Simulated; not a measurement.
An unnamed-code run: InSe with a change (Se → O); Kohn–Sham DFT with the PBEsol-D3(BJ) functional, run in the unnamed code with PAW and 420 eV plane waves, scalar-relativistic without spin-orbit coupling.

Input:

Unnamed-code input:
```yaml
crystal:
  lattice:
    - [3.6615314787, 0, 0]
    - [-1.8307657393, 3.1709792773, 0]
    - [0, 0, 11.079872478]
  atoms:
    - { symbol: In, position: [0.3333333333, 0.6666666667, 0.6250969708] }
    - { symbol: In, position: [0.6666666667, 0.3333333333, 0.1250969708] }
    - { symbol: In, position: [0.6666666667, 0.3333333333, 0.3749030292] }
    - { symbol: In, position: [0.3333333333, 0.6666666667, 0.8749030292] }
    - { symbol: O, position: [0.3333333333, 0.6666666667, 0.076742798] }
    - { symbol: O, position: [0.6666666667, 0.3333333333, 0.576742798] }
    - { symbol: O, position: [0.6666666667, 0.3333333333, 0.923257202] }
    - { symbol: O, position: [0.3333333333, 0.6666666667, 0.423257202] }
basis: { ecutwfc: 420, ecutrho_ratio: 4, xc_grid: 2, fft_grid_basis: typed }
kpoints: { mp_grid: { grid: [10, 10, 3] } }
hamiltonian:
  xc: pbesol
  dispersion: d3bj
  pseudopotentials: { kind: paw }
scf: { occupations: { method: fermi_dirac, width: 0.05 }, convergence: { dr2_threshold: 0.0000000008 } }
output: { forces: true, stress: true }
checkpoint: { write: state.ck, write_every: 1000 }
```

Output:

```
WARN dft: RAYON_NUM_THREADS=2 ignored (pool sized by the plan → 2); use --threads N
Pseudopotentials: kind: paw
Pseudopotential: In, paw, valence charge 13
Pseudopotential: O, paw, valence charge 6
Functional definition: PBEsol
Crystal: 8 atoms, lattice volume = 128.644 Å³
Basis set: ecut = 420 eV, 2521 PW (Γ), exchange–correlation on 50×50×150 points (8 copies of the dense FFT grid, shifted against one another)
Bands: 46, of which v1, the nominal top of the filled ones, is band 38 counted from 1 (37 counted from 0)
Symmetry: 24 space group operations
Space group: P63/mmc (ITA 194), of the structure as read, at distance tolerance 5.0e-5 Å
k-points: 28 of 300
PAW frozen core: In, regenerated for the run's functional, and the local potential with it
PAW frozen core: O, regenerated for the run's functional, and the local potential with it
Initial density: superposition of atomic densities (neutral atoms: chi_scale 0, normalization atom), corrected by the library's trained network
Initial wavefunctions: pseudopotential atomic-orbital guess
Eigensolver: davidson
Functional: x = pbesol(κ = 0.804, μ = 0.12345679012345678), c = pbesol(β = 0.046)
SCF iter   1: F=—  HF=-24346.774981 eV  |F-HF|=—  |Δ(HF+E_count)|=         —  Δρ=1.50e-2  dr2=2.57e-1  ethr=1.77e-3  ⟨swp⟩=6.7  Hψ=5064  notcnv=0  defer=1
all-band conjugate gradients solve this SCF's bands
preconditioner: auto → LDOS
SCF iter   2: F=—  HF=-24346.794130 eV  |F-HF|=—  |Δ(HF+E_count)|=   1.91e-2  Δρ=1.76e-2  dr2=3.04e-1  ethr=3.38e-4  ⟨swp⟩=3.0  Hψ=2839  notcnv=0  defer=87
SCF iter   3: F=—  HF=-24346.715939 eV  |F-HF|=—  |Δ(HF+E_count)|=   7.82e-2  Δρ=2.38e-3  dr2=6.30e-3  ethr=3.38e-4  ⟨swp⟩=2.0  Hψ=2148  notcnv=0  defer=87
SCF iter   4: F=—  HF=-24346.714427 eV  |F-HF|=—  |Δ(HF+E_count)|=   1.51e-3  Δρ=2.41e-4  dr2=7.13e-5  ethr=8.29e-6  ⟨swp⟩=2.5  Hψ=2245  notcnv=0  defer=87
SCF iter   5: F=—  HF=-24346.714435 eV  |F-HF|=—  |Δ(HF+E_count)|=   8.15e-6  Δρ=2.75e-5  dr2=8.08e-7  ethr=9.38e-8  ⟨swp⟩=2.0  Hψ=2163  notcnv=0  defer=87
SCF iter   6: F=—  HF=-24346.714428 eV  |F-HF|=—  |Δ(HF+E_count)|=   7.73e-6  Δρ=4.77e-6  dr2=1.82e-8  ethr=1.06e-9  ⟨swp⟩=2.0  Hψ=2315  notcnv=0  defer=87
SCF iter   7: F=-24346.714428 eV  HF=-24346.714428 eV  |F-HF|=5.82e-11  |Δ(HF+E_count)|=   9.18e-9  Δρ=1.01e-6  dr2=6.58e-10  ethr=1.05e-12  ⟨swp⟩=5.0  Hψ=4968  notcnv=0
SCF 1 converged in 7 iterations: F = -24346.714428 eV  dr2 = 6.58e-10
SCF converged after 7 iterations
Free energy (F): -24346.714428 eV
Harris-Foulkes:  -24346.714428 eV  (|F-HF|=5.82e-11)
Internal energy: -24346.707296 eV  (E = F + TS)
E sigma→0 (E₀):  -24346.710862 eV
Entropy (-TS):   -0.007132 eV (-0.891 meV/atom)
Fermi energy:    9.310767 eV
--- Per-component energies (eV) ---
  E_band       = -93.194142
  E_kinetic    = 1676.498862
  E_local      = -6014.591493  (includes V_loc(G=0)·N_el)
  E_nonlocal   = 1674.835346
  E_hartree    = 2354.568641
  E_xc         = -1142.997331
  E_vxc        = -771.166909  (∫ρ·V_xc dr)
  E_paw        = -16954.820341  (= ΣΔE_a)
  E_vpaw       = -1367.915655  (= ΣTr[D̂ρ^β])
  E_aug_tail   = 0.009595  (compensation charges beyond the density's cutoff)
  E_ewald      = -5939.586294
  E_disp       = -1.709043  (pairwise vdW)
  E_core_change = 1.084762  (= ΣΔE_core)
  E_smearing   = -0.007132  (= −TS)
  E_closure    = -0.000000  (closes the sum)
  Σ components = -24346.714428   (vs F -24346.714428, Δ=0.00e0)
  [band-id]    e_kinetic+e_local+e_nonlocal+2·e_hartree+e_vxc+e_vpaw+e_augmentation_tail = -93.192972   (vs E_band -93.194142, Δ=1.17e-3)
--- Forces (eV/Å), atoms counted from 1 ---
  atom   1  In     0.00000000    -0.00000000     0.00067021
  atom   2  In     0.00000000     0.00000000     0.00067021
  atom   3  In     0.00000000     0.00000000    -0.00067021
  atom   4  In     0.00000000    -0.00000000    -0.00067021
  atom   5  O      0.00000000     0.00000000     0.00070382
  atom   6  O      0.00000000    -0.00000000     0.00070382
  atom   7  O     -0.00000000    -0.00000000    -0.00070382
  atom   8  O      0.00000000     0.00000000    -0.00070382
  max |Σ_I F_I| component: 2.31e-17 eV/Å
--- Stress (GPa, compression-positive) ---
       -0.007987       0.000000       0.000000
       -0.000000      -0.007987       0.000000
        0.000000       0.000000       0.009119
  P = ⅓ Tr σ = -0.0023 GPa (-0.023 kbar)
  The stress holds the Pulay correction. Without it, at fixed plane waves, as pw.x and ABINIT print it: P = -0.4956 GPa
  The stress includes an estimate of the error left by incomplete SCF convergence (largest component -0.0001 GPa).
--- Band table ---
  band table: none
```

Swap products start from the parent's structure and symmetry; they can be hypothetical, and stability was not tested. InO changed shape or symmetry markedly on relaxing and may have left the parent's structure type.
